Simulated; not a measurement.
```xyz
5
Lattice="3.7802 0.0000 0.0000 0.0000 3.7802 0.0000 0.0000 0.0000 3.7802" Properties=species:S:1:pos:R:3 pbc="T T T"
La     1.8901     1.8901     1.8901
Ni     0.0000     0.0000     0.0000
O      1.8901     0.0000     0.0000
O      0.0000     1.8901     0.0000
O      0.0000     0.0000     1.8901
```
The run started spin-polarised.

### Question
Started from parallel moments at a Fermi-Dirac width of 0.03 eV, does a moment survive in PBEsol?

### Answer
Yes: total moment 0.17 μB a cell, absolute 0.17 μB. This weak ferromagnetism is PBEsol's result for the ideal cubic cell; real LaNiO3 is rhombohedral at room temperature and usually found to be a paramagnetic metal. Other orders weren't tried.

Spin-orbit coupling is left out.

Computed structure, not matched to a measured one here, so possibly hypothetical: LaNiO3 (Pm-3m).
